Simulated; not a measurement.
# Response to strain in CdS

Base system: CdS in the zinc blende structure (space group F-43m, No. 216).

```yaml
crystal:
  lattice:
    - [0.00000, 2.96333, 2.96333]
    - [2.96333, 0.00000, 2.96333]
    - [2.96333, 2.96333, 0.00000]
  atoms:
    - { symbol: Cd, position: [0.00000, 0.00000, 0.00000] }
    - { symbol: S, position: [0.25000, 0.25000, 0.25000] }
```

Cartesian axes are those of the cell as printed.

Strains are applied to the cell and any free atomic positions relax.

All numbers come from an electronic-structure code, PBE, PAW, cutoff 420 eV, scalar-relativistic without spin-orbit coupling.

Notes on the quantities. energy relative to the base: free energy F; pressure: mean of the normal stresses, compression positive.

| case | energy relative to the base | band gap | volume per atom | pressure |
|---|---|---|---|---|
| base | 0 meV/atom | 1.04 eV | 26.02 Å³ | 0.00 GPa |
| uniaxial strain ε_zz = −3.00 % | +5.0 meV/atom | 1.05 eV | 25.24 Å³ | 1.72 GPa |
| uniaxial strain ε_zz = −2.00 % | +2.2 meV/atom | 1.05 eV | 25.50 Å³ | 1.12 GPa |
| uniaxial strain ε_zz = −1.50 % | +1.2 meV/atom | 1.05 eV | 25.63 Å³ | 0.83 GPa |
| uniaxial strain ε_zz = −1.00 % | +0.5 meV/atom | 1.04 eV | 25.76 Å³ | 0.55 GPa |
| uniaxial strain ε_zz = −0.50 % | +0.1 meV/atom | 1.04 eV | 25.89 Å³ | 0.27 GPa |
| uniaxial strain ε_zz = +0.50 % | +0.1 meV/atom | 1.03 eV | 26.15 Å³ | -0.26 GPa |
| uniaxial strain ε_zz = +2.00 % | +2.1 meV/atom | 0.98 eV | 26.54 Å³ | -1.02 GPa |
| uniaxial strain ε_zz = +2.50 % | +3.3 meV/atom | 0.96 eV | 26.67 Å³ | -1.26 GPa |
| uniaxial strain ε_zz = +3.00 % | +4.8 meV/atom | 0.94 eV | 26.80 Å³ | -1.49 GPa |

Stability against distortions was not tested.
